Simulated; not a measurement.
**How the smallest direct gap on the k points sampled of PbS (rocksalt, which the start mp-1078500 relaxed to at each level) moves with the method**

No measured value is used here.

```csv
level (code),value (eV),cell (Å³/atom)
LDA,0.07,24.98
PBEsol,?,25.71
r²SCAN,0.70,26.66
r²SCAN+rVV10,0.60,26.23
```

**Question.** Some entries are withheld; supply them.

**Answer.** 
- PBEsol, value (eV): 0.20

Computed values are for a static lattice. Spin–orbit coupling is included only where a level's name says +SOC; with heavier elements it mostly lowers gaps and can invert bands.  LDA, PBEsol, r²SCAN, r²SCAN+rVV10: the relaxation could not lower the start's symmetry, so the cell can be a saddle point above a distorted one. Each level is taken at its own relaxed cell. Cutoffs differ between the levels. The program's density-functional and Hartree–Fock values are scalar-relativistic unless marked +SOC, with PAW data made under PBE.

A start named mp-… is a Materials Project structure, which can be a computed phase never made.
